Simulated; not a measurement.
Take RbCl in the rock salt structure (space group Fm-3m, No. 225; a = 6.698 Å) as the base. Axes: x, y, z lie along the cube axes.

Calculations: PBE (plane waves to 420 eV, PAW, no SOC).

It is then changed as follows: uniaxial strain ε_zz = +2.85 %, all other strain components held at zero; the atoms relax in the strained cell.

Predict the stress tensor and what it implies for the stiffness.

Stress of the strained cell less that of the base (GPa, compression positive):
```
  -0.15    0.00    0.00
   0.00   -0.15    0.00
   0.00    0.00   -0.73
```

Then −Δσ_ii/ε with ε = 0.0285 gives secant stiffness values (nonlinear terms included at this strain): C33 ≈ 26 GPa.

No phonon test of stability was made.

The program is a first-principles code.
